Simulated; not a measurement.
A self-consistent single point of a (110) slab of HgI2 (cut from a parent of space group no. 36; 12 atoms in the cell) with the unnamed code.

Method: PBEsol, default PAW files made with PBE (plane waves; the unnamed code).

```yaml
crystal:
  lattice:
    - [13.92668, 0.00000, 0.00000]
    - [0.00000, 4.45571, 0.00000]
    - [0.00000, 0.00000, 21.52519]
  atoms:
    - { symbol: Hg, position: [0.00125, 0.24605, 0.37458] }
    - { symbol: Hg, position: [0.50125, 0.67963, 0.43438] }
    - { symbol: Hg, position: [0.00125, 0.63118, 0.56562] }
    - { symbol: Hg, position: [0.50125, 0.06476, 0.62542] }
    - { symbol: I, position: [0.63110, 0.32065, 0.38488] }
    - { symbol: I, position: [0.13110, 0.60502, 0.42409] }
    - { symbol: I, position: [0.37094, 0.03771, 0.48377] }
    - { symbol: I, position: [0.87094, 0.88797, 0.32520] }
    - { symbol: I, position: [0.63110, 0.70579, 0.57591] }
    - { symbol: I, position: [0.13110, 0.99016, 0.61513] }
    - { symbol: I, position: [0.37094, 0.42285, 0.67480] }
    - { symbol: I, position: [0.87094, 0.27310, 0.51623] }
```

Reference input (self-consistent single point, DFT, PBEsol, plane waves, default PAW files made with PBE): basis.ecutwfc = 30.9 Ry; kpoints.mp_grid.grid = 1 3 1; hamiltonian.xc = pbesol; hamiltonian.pseudopotentials = {kind: paw} (the program's default PAW files); scf.occupations.method = fermi_dirac; scf.occupations.width = 0.0015 Ry. This run's input differs from it in these lines:

Unnamed-code input:
```diff
@@ -20,3 +20,3 @@
 basis:
-  ecutwfc: 30.9 Ry
+  ecutwfc: 61.7 Ry
 kpoints:
```

Output (repeated stretches shortened):

```
SCF iter   1: F=—  HF=-114132.837119 eV  |F-HF|=—  |Δ(HF+E_count)|=         —  Δρ=1.23e-3  dr2=1.75e-2  ethr=1.77e-3  ⟨swp⟩=15.5  Hψ=2433  notcnv=0  defer=15
all-band conjugate gradients solve this SCF's bands in a leaner and slower form, since memory is short
preconditioner: auto → Resta (q_TF=auto, 2.014 Å⁻¹)
   [... lines left out ...]
SCF iter   5: F=—  HF=-114132.842024 eV  |F-HF|=—  |Δ(HF+E_count)|=   5.78e-5  Δρ=2.35e-5  dr2=2.16e-5  ethr=3.53e-8  ⟨swp⟩=2.5  Hψ=612  notcnv=0  defer=36
SCF iter   6: F=—  HF=-114132.842026 eV  |F-HF|=—  |Δ(HF+E_count)|=   2.32e-6  Δρ=8.77e-6  dr2=1.92e-6  ethr=1.00e-8  ⟨swp⟩=2.0  Hψ=570  notcnv=0  defer=36
SCF iter   7: F=—  HF=-114132.842028 eV  |F-HF|=—  |Δ(HF+E_count)|=   1.75e-6  Δρ=2.95e-6  dr2=1.80e-7  ethr=8.87e-10  ⟨swp⟩=2.5  Hψ=551  notcnv=0  defer=36
SCF iter   8: F=-114132.842028 eV  HF=-114132.842028 eV  |F-HF|=1.18e-8  |Δ(HF+E_count)|=   2.07e-7  Δρ=8.85e-7  dr2=1.59e-8  ethr=4.63e-11  ⟨swp⟩=25.0  Hψ=1900  notcnv=0
SCF 1 converged in 8 iterations: F = -114132.842028 eV  dr2 = 1.59e-8
the last check of whether an eigenvalue changes by more than its tolerance under the output density was not made (no_room)
Free energy (F): -114132.842028 eV
Internal energy: -114132.842028 eV  (E = F + TS)
E sigma→0 (E₀):  -114132.842028 eV
Fermi energy:    -1.034265 eV
--- Forces (eV/Å), atoms counted from 1 ---
  atom   1  Hg    -0.22185858    -0.02824187     0.10135017
  atom   2  Hg     0.21935909    -0.04183354     0.06969565
  atom   3  Hg     0.21935909     0.04183354    -0.06969565
  atom   4  Hg    -0.22185858     0.02824187    -0.10135017
  atom   5  I     -0.20154631     0.10881263     0.06731804
  atom   6  I     -0.06779644    -0.07626639    -0.09090045
  atom   7  I      0.05333341    -0.07453711    -0.07098768
   [... lines left out ...]
  atom  12  I      0.05333341     0.07453711     0.07098768
--- Stress (GPa, compression-positive) ---
       -0.390664       0.000000       0.000000
        0.000000      -0.211843      -0.106719
        0.000000      -0.106719      -0.178880
  P = ⅓ Tr σ = -0.2605 GPa (-2.605 kbar)
  The stress holds the Pulay correction. Without it, at fixed plane waves, as pw.x and ABINIT print it: P = -0.2606 GPa
```

The run converged in 8 iterations. Against the reference run the free energy drops by 1.5 meV/atom, the largest force stays at 0.270 eV/Å and the gap on the mesh stays at 2.332 eV.

The starting cell comes from a database of computed structures (which also holds hypothetical and non-ambient phases and stackings), without a prior relaxation at this level. The slab is cut from that crystal, and its faces are unrelaxed. Its lattice was rescaled by up to half a per cent. Spin-orbit coupling is off. Spin polarisation is off, though cut faces can carry moments; a gap of a slab can lie between surface states.

Cost on one core of a shared machine: roughly 3 min.
